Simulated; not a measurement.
Starting geometry of a relaxation of a model of amorphous Cu$_{32}$Zr$_{18}$, as a machine-learned potential (CHGNet) left it. It is a model cell: composition and starting density were chosen by hand, and all elements were melted together.

```xyz
50
Lattice="9.3019 0.0000 0.0000 0.0000 9.3019 0.0000 0.0000 0.0000 9.3019" Properties=species:S:1:pos:R:3 pbc="T T T"
Cu     2.7548     1.8917     2.1116
Cu     4.0750     8.6647     5.1292
Cu     4.9910     0.7537     3.1927
Cu     2.3582     8.0938     6.9776
Cu     9.3002     5.2044     9.1744
Cu     4.4314     3.3075     3.2356
Cu     0.0909     7.5239     3.5712
Cu     3.5075     3.9017     5.8010
Cu     8.2608     1.3894     0.5202
Cu     5.2594     4.3619     1.2327
Cu     0.1299     7.2502     5.9093
Cu     2.9984     1.6250     4.5007
Cu     3.6953     5.8147     2.4285
Cu     0.4669     2.8151     8.3644
Cu     7.2633     8.4595     9.0846
Cu     7.2776     3.7888     9.2378
Cu     4.9179     8.2875     0.9505
Cu     0.1812     3.4753     1.5655
Cu     7.9452     3.5997     6.8107
Cu     5.1146     3.8557     7.8382
Cu     4.0559     6.0821     6.9202
Cu     0.9962     2.6174     5.7782
Cu     9.2892     8.2401     1.2885
Cu     0.2425     7.4576     8.3440
Cu     5.3246     7.5663     3.1792
Cu     1.0211     5.9765     1.9552
Cu     1.3624     9.2533     5.1275
Cu     8.1303     2.0201     4.9734
Cu     7.0820     9.1954     2.1726
Cu     6.6539     1.6897     7.8759
Cu     5.3614     6.1807     9.0368
Cu     2.5708     6.5485     4.8270
Zr     5.6022     2.1498     5.5108
Zr     0.2724     1.1213     2.9998
Zr     8.4739     4.9571     4.4595
Zr     1.8996     4.1007     3.6309
Zr     5.0122     1.6195     0.5844
Zr     1.3496     5.0881     6.8916
Zr     7.3185     6.1753     7.2851
Zr     2.6849     8.3819     2.7697
Zr     5.4535     5.4166     4.6732
Zr     3.0703     1.6527     7.2243
Zr     8.8977     0.4749     7.1234
Zr     7.0353     2.8993     2.6559
Zr     5.1577     8.6158     7.4996
Zr     7.3548     6.2522     1.6934
Zr     7.1533     8.5220     4.8491
Zr     2.7249     3.8971     0.2956
Zr     2.7379     6.8817     0.0002
Zr     1.7825     0.5205     0.0862
```

Level of theory: PBE, scalar-relativistic without spin-orbit coupling (plane waves to 420 eV, PAW). Sampling: one k-point at (1/4, 1/4, 1/4); Fermi-Dirac width 0.1 eV; no spin polarisation. One k-point is coarse where levels lie close to the Fermi energy, as here: forces can move by some tenths of an eV/Å on a denser mesh. The cell may change its volume and shape.

Cut-offs for bonds: Cu-Cu 3.24 Å, Cu-Zr 3.38 Å, Zr-Zr 4.00 Å.

**Question.** What does the relaxation do?

**Answer.** The energy falls by 43 meV/atom in 42 steps, and the largest force component goes from 0.66 to 0.028 eV/Å. Self-consistency was reached. The volume changes by +0.7 %, to 810.3 Å³ (the energy change holds a step of up to some meV/atom where a fresh plane-wave basis is taken at the new cell). Stress components of up to 0.0 GPa stay. Mean coordination at one set of cut-offs (metal atoms count anions alone where O, N, F or Cl are present): Cu 11.00 to 10.66, Zr 14.56 to 14.39.

**Question.** Which 6 atoms move most, and how (Å, apart from the cell's own change and a common shift)?

**Answer.** 
```csv
atom,dx,dy,dz
Zr47,-0.68,-0.38,0.81
Cu16,0.34,-0.96,-0.46
Cu30,-0.41,-0.59,-0.85
Cu26,-0.97,-0.04,0.44
Zr45,-0.98,-0.33,0.28
Cu10,0.80,0.02,-0.69
```
